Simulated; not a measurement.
Density of states of MgSnN2 (Pna2_1, 16 atoms in the cell).

```
CELL_PARAMETERS angstrom
      5.83739     0.00000     0.00000
      0.00000     6.79289     0.00000
      0.00000     0.00000     5.40767
ATOMIC_POSITIONS crystal
  Mg 0.58325 0.87539 0.99279
  Mg 0.41675 0.12461 0.49279
  Mg 0.91675 0.37539 0.49279
  Mg 0.08325 0.62461 0.99279
  Sn 0.58356 0.37434 0.99581
  Sn 0.41644 0.62566 0.49581
  Sn 0.91644 0.87434 0.49581
  Sn 0.08356 0.12566 0.99581
  N  0.57880 0.37785 0.37524
  N  0.42120 0.62215 0.87524
  N  0.92120 0.87785 0.87524
  N  0.07880 0.12215 0.37524
  N  0.58496 0.87238 0.37716
  N  0.41504 0.12762 0.87716
  N  0.91504 0.37238 0.87716
  N  0.08496 0.62762 0.37716
```

Computed with PBE, PAW files (plane waves).

SCF settings: basis.ecutwfc = 420 eV; kpoints.mp_grid.grid = 4 3 4; hamiltonian.xc = pbe; hamiltonian.pseudopotentials = {kind: paw} (the program's default PAW files); scf.occupations.method = fixed. Keys of the DOS step: output.dos.nscf_kmesh.grid = 6 5 6; output.dos.method = {smearing: {sigma: 0.3}} eV.

The starting cell comes from a database of computed structures (which also holds hypothetical and non-ambient phases and stackings), without a prior relaxation at this level. Its lattice was rescaled by a random factor within 2.5 % of one.

Total DOS (both spins), as means of the tabulated values in each energy bin; the zero is the program's Fermi level or highest filled level, and the curve is cut to this window:

```
E (eV) | states/eV/cell
    -7.88 |  0.00
    -7.62 |  0.00
    -7.38 |  0.02
    -7.12 | # 0.27
    -6.88 | ## 1.17
    -6.62 | ##### 2.72
    -6.38 | ######### 4.40
    -6.12 | ######### 4.79
    -5.88 | ####### 3.35
    -5.62 | ###### 3.07
    -5.38 | ######## 4.17
    -5.12 | ######## 4.25
    -4.88 | ##### 2.69
    -4.62 | ### 1.35
    -4.38 | #### 2.12
    -4.12 | ######### 4.75
    -3.88 | ############# 6.91
    -3.62 | ############## 7.10
    -3.38 | ############## 7.21
    -3.12 | ############## 7.31
    -2.88 | ############## 6.99
    -2.62 | ############### 7.47
    -2.38 | ################## 9.05
    -2.12 | #################### 10.2
    -1.88 | #################### 10.5
    -1.62 | ##################### 10.8
    -1.38 | ###################### 11.5
    -1.12 | ########################## 13.4
    -0.88 | ############################## 15.4
    -0.62 | ############################# 14.7
    -0.38 | ################## 9.45
    -0.12 | ######## 3.90
     0.12 | ## 0.90
     0.38 |  0.09
     0.62 |  0.00
     0.88 |  0.00
     1.12 |  0.01
     1.38 |  0.03
     1.62 |  0.07
     1.88 |  0.17
     2.12 | # 0.29
     2.38 | # 0.39
```

The gap on the SCF mesh is 1.35 eV.

Keys are those of the program.
